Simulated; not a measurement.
Structures of equal composition on the (000-1) surface of wurtzite AlN (N plane on top): 2x2 Si adatom at H3; 2x2 Si adatom at T4. The slabs share one bottom face, and each structure is named by its start. These are constructed structures in small cells; real faces may alloy, dewet or reconstruct in larger ones, and not all known structures of the face are among them. Slabs of about 13 Å with all that they carry, Fermi-Dirac smearing of 0.025 eV. Bottom of the slabs: H caps. Relaxed from the named starts with such symmetry as they have, on meshes of like density; energies extrapolated to zero smearing; no spin-orbit coupling, no U. Spin-polarised runs, if any, are marked in brackets, and their order is one that fits the cell; the others ran without spin. Where a second, spin-polarised start was run, the lower counts.

Host crystal: wurtzite AlN, with a band gap (PBE, scalar-relativistic without spin-orbit coupling).

These are r2SCAN, at the PBE geometry (plane waves to 500 eV, PAW) values and carry that method's errors.

Order them by energy per 1x1 cell (lowest first) at the level r2SCAN, at the PBE geometry.

2x2 Si adatom at H3 (0.000 eV [spin, 1.0 μB a cell], gap 0.85 eV on the mesh), 2x2 Si adatom at T4 (0.392 eV (3 N–Si bonds formed) [spin, 1.0 μB a cell], a narrow gap of 0.11 eV by band count)
